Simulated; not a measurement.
HfS2 monolayer (HfS2 octahedral (1T)), on its own PBE lattice.

```xyz
3
Lattice="3.6177 0.0000 0.0000 -1.8089 3.1330 0.0000 0.0000 0.0000 20.9000" Properties=species:S:1:pos:R:3 pbc="T T T"
S      1.8089     1.0443     8.9943
Hf     0.0000     0.0000    10.4500
S      0.0000     2.0887    11.9057
```

Methods: PBE+D3(BJ) (plane waves to 420 eV, PAW); PBE+D3(BJ) with spin-orbit coupling (plane waves to 420 eV, PAW). Geometries and values that name no level are of the first. Values not marked SOC have no spin–orbit coupling; PBE gaps are too small against experiment. Its k-point mesh 12×12×1, Fermi–Dirac width 0.01 eV.

All levels ran on one geometry.

| level | mesh | gap (eV) |
|---|---|---|
| PBE | 12×12×1 | 1.21 |
| PBE+SOC | 12×12×1 | 1.15 |
